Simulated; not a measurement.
Consider a 16-atom cell of Cu(Ga,Rh)O2 started in the delafossite structure, site fractions Ga 0.750, Rh 0.250, short-range order -0.33 in the first shell of the mixed sites (0 is random, a negative value favours unlike neighbours), space group C2/m at the end, an ordered arrangement that its symmetry holds. Its start:

```yaml
crystal:
  lattice:
    - [3.03496, 5.25622, 0.00025]
    - [3.03454, -5.25598, 0.00000]
    - [-1.51765, -0.87621, -5.77141]
  atoms:
    - { symbol: Ga, position: [0.50000, 0.25000, 0.50000] }
    - { symbol: Ga, position: [0.50000, 0.75000, 0.50000] }
    - { symbol: Ga, position: [0.00000, 0.25000, 0.50000] }
    - { symbol: Rh, position: [0.00000, 0.75000, 0.50000] }
    - { symbol: Cu, position: [0.00000, 0.50224, 0.00000] }
    - { symbol: Cu, position: [0.00000, 0.99775, 0.00000] }
    - { symbol: Cu, position: [0.50141, 0.50071, 0.00101] }
    - { symbol: Cu, position: [0.49859, 0.99929, 0.99899] }
    - { symbol: O, position: [0.11177, 0.06289, 0.32173] }
    - { symbol: O, position: [0.11177, 0.54888, 0.32173] }
    - { symbol: O, position: [0.60722, 0.05361, 0.32177] }
    - { symbol: O, position: [0.59770, 0.54885, 0.32242] }
    - { symbol: O, position: [0.88823, 0.43711, 0.67827] }
    - { symbol: O, position: [0.88823, 0.95112, 0.67827] }
    - { symbol: O, position: [0.39278, 0.44639, 0.67823] }
    - { symbol: O, position: [0.40230, 0.95115, 0.67758] }
```

Values marked by level come from PBE (plane waves to 420 eV, PAW); HSE06 (plane waves to 420 eV, PAW). Geometries and values that name no level are of the first. No spin–orbit coupling; PBE gaps are too small against experiment. Its k-point mesh 5×4×4, Fermi–Dirac width 0.01 eV. HSE06 ran on meshes of its own (3×3×3); its edges and gaps are taken over the mesh and over extra points off it, mostly where PBE has its edges.

Question: Predict the alloy's volume, bond lengths and gap.

Answer: 
- volume per atom = 11.55 Å³
- Ga–O bonds = 2.021 Å on average, from 2.013 to 2.034 (18)
- Cu–O bonds = 1.862 Å on average, from 1.860 to 1.863 (8)
- O–Rh bonds = 2.057 Å on average, from 2.057 to 2.057 (6)
- PBE gap over the mesh and listed points off it = 0.83 eV
- HSE06 gap (3×3×3 mesh) = 2.33 eV
